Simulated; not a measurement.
Start from CaSi2 (space group P-3m1, No. 164; a = 3.8808 Å, c = 4.9298 Å).

Structures relaxed with r2SCAN, spin-orbit coupling left out.

Base:

Simulated powder pattern, Cu Kα1, λ = 1.54056 Å (kinematic, ideal powder, no thermal factors, no anomalous dispersion; the 10 strongest lines at most, above 2 %, up to 2θ = 90°):

```tsv
2θ (°)	I/Imax (%)	hkl
32.21	100	(011)
36.42	11	(002)
45.60	19	(102)
46.78	32	(110)
57.93	16	(201)
60.69	13	(112)
62.90	10	(013)
77.54	13	(121)
83.47	5.6	(104)
86.03	5.6	(212)
```

Now apply this change: an isotropic linear strain of −2.46 %; the atoms relax in the strained cell.

### Question
Where do the lines fall after the change?

### Answer

Simulated powder pattern, Cu Kα1, λ = 1.54056 Å (kinematic, ideal powder, no thermal factors, no anomalous dispersion; the 10 strongest lines at most, above 2 %, up to 2θ = 90°):

```
2θ (°)  d (Å)  I/Imax (%)    hkl
------  -----  ----------  -----
33.04   2.709         100  (011)
37.37   2.404          11  (002)
46.82   1.939          19  (102)
48.03   1.893          31  (110)
59.54   1.551          16  (201)
62.39   1.487          13  (112)
64.68   1.440          10  (013)
79.88   1.200          13  (121)
86.08   1.129         5.6  (104)
88.75   1.101         5.8  (212)
```

The indices refer to the base's conventional cell; one index is shown for lines that coincide.

Whether these cells are dynamically stable was not tested. The final runs are not spin-polarised.
